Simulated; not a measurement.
Take PbI₂ in the CdI2 type structure (space group P-3m1, No. 164; a = 4.559 Å, c = 6.973 Å) as the base. Axes: x lies along a and z along c of the hexagonal cell.

(Cell as relaxed with PBE-D3(BJ).)

Levels (PAW): PBE-D3(BJ) (420 eV, no SOC); r2SCAN+rVV10 (500 eV, no spin-orbit coupling).

Each level relaxes its own structure.

```csv
base,PBE-D3(BJ),r2SCAN+rVV10
volume per atom,41.84 Å³,42.34 Å³
lattice parameter a,8.615 bohr,8.617 bohr
band gap,2.18 eV,2.58 eV
```

Now apply this change: compressive biaxial strain of 0.34 % in the plane normal to [001], as in epitaxy on a mismatched substrate; the out-of-plane cell vector and the atoms relax.

```tsv
quantity	PBE-D3(BJ)	r2SCAN+rVV10
electron mass	0.99 mₑ along k, 0.23 mₑ across (at A)	___
shift of the gap caused by the change	0.00 eV	___
band gap	2.18 eV	___
```

Question: Given the PBE-D3(BJ) results, estimate those of r2SCAN+rVV10.

Answer: 
- electron mass, r2SCAN+rVV10: 1.2 mₑ along k, 0.24 mₑ across (at A)
- shift of the gap caused by the change, r2SCAN+rVV10: +0.01 eV
- band gap, r2SCAN+rVV10: 2.59 eV

PBE-D3(BJ)'s band gap lies 0.404 eV below r2SCAN+rVV10's. Neither level is exact; r2SCAN+rVV10 is the comparison here, not a measurement.

Spin-orbit coupling, missing from the scalar runs, can matter with I and Pb. Effective masses come from finite differences of ±0.01 Å⁻¹. Along k means along the line from Γ to the band edge. Stability against distortions was not tested.
